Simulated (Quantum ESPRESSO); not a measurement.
Convergence test for MnHg (Pm-3m, 2 atoms in the cell)

```xyz
2
Lattice="3.3538 0.0000 0.0000 0.0000 3.3538 0.0000 0.0000 0.0000 3.3538" Properties=species:S:1:pos:R:3 pbc="T T T"
Mn     1.6769     1.6769     1.6769
Hg     0.0000     0.0000     0.0000
```
Moments meant for the start (each program seeds them in its own way; μB, in the order of the atoms Mn Hg): 4.0 0.0.

Computed with PBEsol, GBRV 1.5 ultrasoft (PBESOL) pseudopotentials (plane waves; Quantum ESPRESSO).

The starting cell comes from a database of computed structures (which also holds hypothetical and non-ambient phases and stackings), without a prior relaxation at this level. Its lattice was rescaled by a random factor within 2.5 % of one. With one magnetic atom in the cell only a parallel order is possible. In the base run, with a pressure of about -7 GPa the cell is away from its equilibrium volume at this level.

Held fixed: ecutwfc = 50 Ry; ecutrho = 400 Ry; occupations = smearing; smearing = gaussian; degauss = 0.0073499 Ry; nspin = 2; potentials = {Mn: mn_pbesol_v1.5.uspp.F.UPF, Hg: hg_pbesol_v1.uspp.F.UPF}; K_POINTS = automatic 8 8 8 0 0 0; mixing_beta = 0.2.

ΔF is the free energy per atom less that of the last row (7.3e-14 Ry).

```json
[
 {"conv_thr": "0.0073 Ry", "ΔF (meV/atom)": "9.2", "pressure (GPa)": "-31.94", "size of the net moment (μB/atom)": "2.00", "iterations": "4"},
 {"conv_thr": "0.00073 Ry", "ΔF (meV/atom)": "0.48", "pressure (GPa)": "-10.53", "size of the net moment (μB/atom)": "2.00", "iterations": "6"},
 {"conv_thr": "7.3e-05 Ry", "ΔF (meV/atom)": "0.10", "pressure (GPa)": "-11.78", "size of the net moment (μB/atom)": "2.00", "iterations": "8"},
 {"conv_thr": "7.3e-06 Ry", "ΔF (meV/atom)": "0.00", "pressure (GPa)": "-7.26", "size of the net moment (μB/atom)": "2.00", "iterations": "10"},
 {"conv_thr": "7.3e-07 Ry", "ΔF (meV/atom)": "0.00", "pressure (GPa)": "-7.26", "size of the net moment (μB/atom)": "2.00", "iterations": "10"},
 {"conv_thr": "7.3e-08 Ry", "ΔF (meV/atom)": "0.00", "pressure (GPa)": "-6.67", "size of the net moment (μB/atom)": "2.00", "iterations": "13"},
 {"conv_thr": "7.3e-10 Ry", "ΔF (meV/atom)": "0.00", "pressure (GPa)": "-6.80", "size of the net moment (μB/atom)": "2.00", "iterations": "15"},
 {"conv_thr": "1e-10 Ry", "ΔF (meV/atom)": "0.00", "pressure (GPa)": "-6.80", "size of the net moment (μB/atom)": "2.00", "iterations": "15"},
 {"conv_thr": "7.3e-12 Ry", "ΔF (meV/atom)": "0.00", "pressure (GPa)": "-6.80", "size of the net moment (μB/atom)": "2.00", "iterations": "18"},
 {"conv_thr": "7.3e-14 Ry", "ΔF (meV/atom)": "0.00", "pressure (GPa)": "-6.79", "size of the net moment (μB/atom)": "2.00", "iterations": "31"}
]
```

Energy within 5 meV/atom of the last row: from conv_thr = 0.00073 Ry on; the one before it is off by 9.2 meV/atom.

Pressure within 1 GPa of the last row: from conv_thr = 7.3e-06 Ry on; the one before it is off by 5.0 GPa. The value it settles on is -6.8 GPa at this level of theory and with the other settings as held.
